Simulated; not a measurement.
Start from KMgF₃ in the cubic perovskite structure (space group Pm-3m, No. 221).

```
CELL_PARAMETERS angstrom
      4.05412     0.00000     0.00000
      0.00000     4.05412     0.00000
      0.00000     0.00000     4.05412
ATOMIC_POSITIONS crystal
  K  0.00000 0.00000 0.00000
  Mg 0.50000 0.50000 0.50000
  F  0.50000 0.00000 0.50000
  F  0.00000 0.50000 0.50000
  F  0.50000 0.50000 0.00000
```

Cartesian axes are those of the cell as printed.

All numbers come from DFT with PBE, PAW potentials and a 420 eV plane-wave cutoff, no SOC.

Strains are applied to the cell and any free atomic positions relax; under biaxial strain the out-of-plane vector relaxes too.

One change was made to it. Results:

The band gap increases by 0.21 eV (6.96 eV → 7.17 eV); the smallest direct gap increases by 0.22 eV, from 7.28 eV to 7.50 eV.

Name the change that was made.
A. biaxial strain −1.80 %, plane normal [001], relaxed out of plane
B. biaxial strain −0.60 %, plane normal [001], relaxed out of plane
C. biaxial strain −2.40 %, plane normal [001], relaxed out of plane
D. biaxial strain −1.20 %, plane normal [001], relaxed out of plane

C, biaxial strain −2.40 %, plane normal [001], relaxed out of plane. For comparison, the band gap in the other runs: biaxial strain −0.60 %, plane normal [001], relaxed out of plane gives 7.01 eV; biaxial strain −1.20 %, plane normal [001], relaxed out of plane gives 7.07 eV; biaxial strain −1.80 %, plane normal [001], relaxed out of plane gives 7.12 eV.

Whether these cells are dynamically stable was not tested.
